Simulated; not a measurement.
Base system: LiF in the rock salt structure (space group Fm-3m, No. 225).

Space group Fm-3m (No. 225); a = 4.0682 Å, b = 4.0682 Å, c = 4.0682 Å, α = 90.00°, β = 90.00°, γ = 90.00°

```
atom  site  symmetry       x       y       z
----  ----  --------  ------  ------  ------
Li      4a      m-3m  0.0000  0.0000  0.0000
F       4b      m-3m  0.5000  0.5000  0.5000
```
(The calculation used a cell of 2 atoms; values per cell refer to that cell.)

The other end (x = 1) is NaF in the rock salt structure (space group Fm-3m, No. 225): 12.99 Å³/atom, gap 6.09 eV.

Calculations: PBE, PAW, 420 eV (no spin-orbit coupling).

One thing is altered: a fraction x = 0.75 of the Li sites is given to Na, ordered in a cell of 8 atoms (starting symmetry Pm-3m) and relaxed with this symmetry kept.

Tabulated Pauling electronegativity and covalent radius: Li 0.98, 1.28 Å; Na 0.93, 1.66 Å.

Starting cell:

```yaml
crystal:
  lattice:
    - [-4.55912, 0.00000, 0.00000]
    - [0.00000, -4.55912, 0.00000]
    - [0.00000, 0.00000, 4.55912]
  atoms:
    - { symbol: Na, position: [0.00000, 0.00000, 0.00000] }
    - { symbol: Li, position: [0.50000, 0.00000, 0.50000] }
    - { symbol: Na, position: [0.00000, 0.50000, 0.50000] }
    - { symbol: Na, position: [0.50000, 0.50000, 0.00000] }
    - { symbol: F, position: [0.50000, 0.50000, 0.50000] }
    - { symbol: F, position: [0.00000, 0.50000, 0.00000] }
    - { symbol: F, position: [0.50000, 0.00000, 0.00000] }
    - { symbol: F, position: [0.00000, 0.00000, 0.50000] }
```

### Question
Predict the new mixing energy, deviation of the volume from the linear and mean first-shell distances.

### Answer
The mixing energy comes out as +50 meV/atom; the deviation of the volume from the linear (Vegard-type) interpolation amounts to +1.7 %; the mean first-shell distances is Li–F 2.293 Å (end compound 2.034 Å), Na–F 2.293 Å (end compound 2.351 Å).

The cubic symmetry fixes every atom on its site, so only the cell edge could relax and the Li–F and Na–F distances are equal by symmetry; lower-symmetry displacements, which could lower the energy, were not tried. These are small ordered cells, not random alloys; other orderings at the same x differ. No phonon test of stability was made.
